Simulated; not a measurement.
Rock-salt LaN was calculated with HSE06 (plane waves, PAW).

Settings: plane-wave cutoff 460 eV, 8×8×8 k mesh, Fermi–Dirac smearing 0.01 eV, scalar-relativistic PAW data made under PBE.

Cell (relaxed at this level):

```
LaN
1.0
    0.00000     2.64369     2.64369
    2.64369     0.00000     2.64369
    2.64369     2.64369     0.00000
La N
1 1
Direct
  0.00000   0.00000   0.00000
  0.50000   0.50000   0.50000
```

Task: Give the computed bulk modulus B0, band gap, direct gap at Γ and pressure derivative B′ of the bulk modulus.

Result: 
- bulk modulus B0: 135 GPa
- band gap: 0.73 eV (on the SCF k mesh)
- direct gap at Γ: 4.12 eV
- pressure derivative B′ of the bulk modulus: 4.3

Spin–orbit coupling is not included.

It cost very roughly 13 core-minutes of CPU time.

The program is an electronic-structure code.
